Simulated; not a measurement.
Start from GaN in the zinc blende structure (space group F-43m, No. 216; a = 4.498 Å).

The change: B takes the place of Ga on all its sites; the structure is relaxed again.

Levels (PAW): PBEsol (420 eV, no spin-orbit coupling); PBEsol+SOC (420 eV, noncollinear with spin-orbit coupling).

The geometry is relaxed with PBEsol.

| Property | Result |
|---|---|
| PBEsol smallest direct gap | 8.81 eV |
| PBEsol lowest conduction level above the VBM at special points | X 4.30 eV; K 6.78 eV; U 6.78 eV; Γ 8.81 eV |
| PBEsol valence-band top at Γ | 0.00, 0.00, 0.00 eV |

Problem. How does going to PBEsol+SOC change the hole mass, smallest direct gap, lowest conduction level above the VBM at special points and valence-band top at Γ?

Solution. The hole mass (degenerate bands, along [100]) amounts to 0.52 mₑ (at Γ); the smallest direct gap decreases by 0.012 eV, from 8.81 eV to 8.79 eV; the lowest conduction level above the VBM at special points changes from X 4.30 eV; K 6.78 eV; U 6.78 eV; Γ 8.81 eV to X 4.29 eV; K 6.77 eV; U 6.77 eV; Γ 8.79 eV; the valence-band top at Γ (three highest Kramers pairs, from the VBM) becomes 0.00, 0.00, -0.02 eV (PBEsol: 0.00, 0.00, 0.00 eV). The threefold valence maximum splits by Δso ≈ 21 meV.

Single points use the geometry relaxed with PBEsol. Differences between runs with and without spin-orbit coupling are approximate. Masses are band curvatures over ±0.01 Å⁻¹ around the edge. No phonon test of stability was made. This is not the structure that GaN has at room temperature and ambient pressure.
